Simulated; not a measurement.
Troubleshooting the program: a failed run on Cd₂InAgTe₄ (I-42m, 8 atoms in the cell). The aim is a self-consistent single point with DFT, LDA (PW92), plane waves, PAW files made with PBE.

Cell that was meant: a = 8.0198 Å, b = 8.0198 Å, c = 8.0198 Å, α = 131.51°, β = 131.51°, γ = 71.00°.

Part of the input:

Input:
```yaml
  xc: lda
  pseudopotentials: { paw: { folder: ./paw }, kind: paw }
scf:
  occupations: { method: fermi, width: 0.0015 Ry }
output:
  forces: true
  eigenvalues: true
```

Log, with long lists cut:

```
Error: YAML parse error: error: line 22 column 26: unknown occupation method `fermi` (expected fermi_dirac | gaussian | methfessel_paxton | cold | fixed | tetrahedron | tetrahedron_uncorrected | explicit)
  --> <input>:22:26
   |
20 |   pseudopotentials: { paw: { folder: ./paw }, kind: paw }
21 | scf:
22 |   occupations: { method: fermi, width: 0.0015 Ry }
   |                          ^ unknown occupation method `fermi` (expected fermi_dirac | gaussian | methfessel_paxton | cold | fixed | tetrahedron | [...]
23 | output:
24 |   forces: true
   |
```

Question: Read the log: what does the program object to, and what is the fix?

Answer: The fault is a value that the program does not know. The key takes a closed list of words, and names differ between codes. To fix it, use one of the words that the key accepts. The program stopped before any SCF iteration.

An input that runs soundly differs in these lines (not the only fix; some lines may just follow from the change or write a value another way):
```diff
-  occupations: { method: fermi, width: 0.0015 Ry }
+  occupations: { method: gaussian, width: 0.0015 Ry }
```

With that input, the run converged in 9 iterations: free energy E − TS (on the zero of these files) -56462.3657 eV; gap on the k-point mesh 0.09 eV; pressure -3.39 GPa; largest force (vector length) 0.092 eV/Å (DFT, LDA (PW92), plane waves, PAW files made with PBE).

On the sound input: the starting cell comes from a database of computed structures (which also holds hypothetical and non-ambient phases and stackings), without a prior relaxation at this level. Its lattice was rescaled by a random factor within 2.5 % of one. Spin-orbit coupling is off. With a pressure of about -3 GPa the cell is away from its equilibrium volume at this level. The program's pressure includes its estimate of the finite-basis (Pulay) stress.
